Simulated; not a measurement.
The starting structures come from a database of crystals and need not be the phases stable at ambient conditions.

By PBEsol, the system below comes out a metal.

Number of open channels of spin up (imposed ferromagnetic order) at the Fermi level over the two-dimensional zone of MnZn3 (Pm-3m, Cu3Au type, not sure to be the ambient phase, 4 atoms a cell, 13.8 Å³ an atom, -6 GPa at this level), current along the normal of (001), in fractions of the in-plane reciprocal vectors; no spin-orbit coupling.

All values below come from PBEsol (plane waves, PAW).

```
|000039666666666666693000|
|000333666666666666633300|
|003333966666666666933330|
|333333996663336669933333|
|693336696666666669663339|
|666996999666666699969966|
|666699999966666999999666|
|666666999366666399966666|
|666666693936663939666666|
|666666666399699366666666|
|666636666696669666663666|
|666636666666666666663666|
|666636666696669666663666|
|666666666399699366666666|
|666666693936663939666666|
|666666999366666399966666|
|666699999966666999999666|
|666996999666666699969966|
|693336696666666669663339|
|333333996663336669933333|
|003333966666666666933330|
|000333666666666666633300|
|000039666666666666693000|
|000036666666666666663000|
```
Scale: ten equal steps from 0 (start of '0') to 3 (end of '9'), in the order '0123456789'; x runs from -0.500 to 0.458, y from -0.500 (bottom) to 0.458 (top).

### Question
The cell's area is 14.51 Å². Estimate the mean number of channels and the conductance per area of one spin.

### Answer
Mean 1.88 channels, 6 % of the zone closed; G/A = 3.874 × 10⁻⁵ S × 1.88 / 14.51 Å² = 0.50 × 10¹⁵ S/m².
